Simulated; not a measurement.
Take Mg2Sn (space group Fm-3m, No. 225; a = 6.818 Å; relaxed with 0.1 eV smearing) as the base. Axes: x, y, z lie along the cube axes.

Calculations: PBE/PAW, no SOC, earlier PAW set.

Perturbation: biaxial strain −2.47 %, plane normal [001], relaxed out of plane (Cartesian); in-plane vectors clamped, the third vector and the atoms free.

Task: Estimate the effect on the out-of-plane strain and energy relative to the base.

Result: The out-of-plane strain amounts to +1.80 %; the energy goes up by 8.3 meV/atom.

Stability against distortions was not tested.
